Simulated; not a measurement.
# AgCl: response to strain

Consider AgCl in the rock salt structure (space group Fm-3m, No. 225).

```yaml
crystal:
  lattice:
    - [0.00000, 2.80575, 2.80575]
    - [2.80575, 0.00000, 2.80575]
    - [2.80575, 2.80575, 0.00000]
  atoms:
    - { symbol: Ag, position: [0.00000, 0.00000, 0.00000] }
    - { symbol: Cl, position: [0.50000, 0.50000, 0.50000] }
```

Cartesian axes are those of the cell as printed.

Strains are applied to the cell and any free atomic positions relax; under biaxial strain the out-of-plane vector relaxes too.

The values are results of an electronic-structure code, PBE, PAW, cutoff 420 eV, without spin-orbit coupling, not measurements.

Candidates:
(a) biaxial strain +0.42 %, plane normal [111], relaxed out of plane
(b) biaxial strain −0.42 %, plane normal [111], relaxed out of plane
(c) biaxial strain +2.50 %, plane normal [111], relaxed out of plane
(d) biaxial strain −2.50 %, plane normal [111], relaxed out of plane
(e) biaxial strain −1.67 %, plane normal [111], relaxed out of plane

Notes on the quantities. in-plane stress: mean in-plane stress (compression positive).

Order them by in-plane stress, highest first.

(d) biaxial strain −2.50 %, plane normal [111], relaxed out of plane (+0.8 GPa), (e) biaxial strain −1.67 %, plane normal [111], relaxed out of plane (+0.5 GPa), (b) biaxial strain −0.42 %, plane normal [111], relaxed out of plane (+0.1 GPa), (a) biaxial strain +0.42 %, plane normal [111], relaxed out of plane (-0.1 GPa), (c) biaxial strain +2.50 %, plane normal [111], relaxed out of plane (-0.8 GPa)

Whether these cells are dynamically stable was not tested.
